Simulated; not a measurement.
A geometry from early in the relaxation of the (113) surface of germanium, 1 pair of surface atoms bonded, Cl on a one-bond Ge at depth 0.4 Å, H on the other 3 dangling bonds (bottom of the slab: built like the top, H on every dangling bond, free).

```yaml
crystal:
  lattice:
    - [8.14587, 0.00000, 0.00000]
    - [2.03647, 6.75420, 0.00000]
    - [0.00000, 0.00000, 30.00000]
  atoms:
    - { symbol: Ge, position: [0.09679, 0.00000, 0.31829] }
    - { symbol: Ge, position: [0.40321, 0.00000, 0.31829] }
    - { symbol: Ge, position: [0.40909, 0.36364, 0.33276] }
    - { symbol: Ge, position: [0.90909, 0.36364, 0.33276] }
    - { symbol: Ge, position: [0.13636, 0.45455, 0.37618] }
    - { symbol: Ge, position: [0.63636, 0.45455, 0.37618] }
    - { symbol: Ge, position: [0.54545, 0.81818, 0.39065] }
    - { symbol: Ge, position: [0.04545, 0.81818, 0.39065] }
    - { symbol: Ge, position: [0.27273, 0.90909, 0.43407] }
    - { symbol: Ge, position: [0.77273, 0.90909, 0.43407] }
    - { symbol: Ge, position: [0.68182, 0.27273, 0.44854] }
    - { symbol: Ge, position: [0.18182, 0.27273, 0.44854] }
    - { symbol: Ge, position: [0.40909, 0.36364, 0.49196] }
    - { symbol: Ge, position: [0.90909, 0.36364, 0.49196] }
    - { symbol: Ge, position: [0.81818, 0.72727, 0.50643] }
    - { symbol: Ge, position: [0.31818, 0.72727, 0.50643] }
    - { symbol: Ge, position: [0.54545, 0.81818, 0.54985] }
    - { symbol: Ge, position: [0.04545, 0.81818, 0.54985] }
    - { symbol: Ge, position: [0.95455, 0.18182, 0.56432] }
    - { symbol: Ge, position: [0.45455, 0.18182, 0.56432] }
    - { symbol: Ge, position: [0.68182, 0.27273, 0.60774] }
    - { symbol: Ge, position: [0.18182, 0.27273, 0.60774] }
    - { symbol: Ge, position: [0.09091, 0.63636, 0.62221] }
    - { symbol: Ge, position: [0.59091, 0.63636, 0.62221] }
    - { symbol: Ge, position: [0.81818, 0.72727, 0.66563] }
    - { symbol: Ge, position: [0.31818, 0.72727, 0.66563] }
    - { symbol: Ge, position: [0.13048, 0.09091, 0.68010] }
    - { symbol: Ge, position: [0.82407, 0.09091, 0.68010] }
    - { symbol: H, position: [0.05757, 0.93942, 0.26997] }
    - { symbol: H, position: [0.47272, 0.93942, 0.26997] }
    - { symbol: H, position: [0.38048, 0.47809, 0.28721] }
    - { symbol: H, position: [0.88048, 0.47809, 0.28721] }
    - { symbol: Cl, position: [0.85864, 0.56544, 0.73003] }
    - { symbol: H, position: [0.34679, 0.61282, 0.71118] }
    - { symbol: H, position: [0.16971, 0.15149, 0.72842] }
    - { symbol: H, position: [0.75455, 0.15149, 0.72842] }
```

Set-up: 36 atoms, 13.8 Å thick at the start with caps and adatoms (thin: gaps and levels are the slab's own); mesh 4x4x1; 0.025 eV smearing; dipole correction on; one frame; no symmetry held; no spin, no spin-orbit, no U.

Question: Which of the free atoms feel forces over three tenths of the largest in PBE, and what are they? Held atoms (counted from 1): 13, 14, 15, 16.

Answer: 

```tsv
atom	Fx (eV/Å)	Fy	Fz
Ge1	-0.61	0.59	0.55
Ge27	0.68	-0.57	-0.47
Ge25	0.53	0.84	-0.13
Ge2	0.59	0.59	0.51
Ge26	-0.53	0.63	0.18
Ge4	0.52	-0.63	-0.09
Ge7	-0.43	0.10	-0.69
Ge28	-0.58	-0.47	-0.32
Ge21	0.43	-0.17	0.64
Ge3	-0.52	-0.58	-0.08
Ge22	-0.46	0.02	0.59
Ge8	0.43	-0.05	-0.57
Ge23	0.11	-0.57	0.01
Ge5	0.05	0.45	-0.06
Ge10	0.06	0.31	-0.25
Ge20	-0.07	-0.27	0.27
Ge6	-0.05	-0.34	-0.09
H35	0.06	0.09	-0.32
H36	-0.08	0.08	-0.32
Ge19	0.06	0.15	-0.25
H29	-0.06	-0.15	0.25
H30	0.07	-0.15	0.25
Ge24	-0.16	0.20	0.12
Ge9	-0.04	-0.12	0.23
```
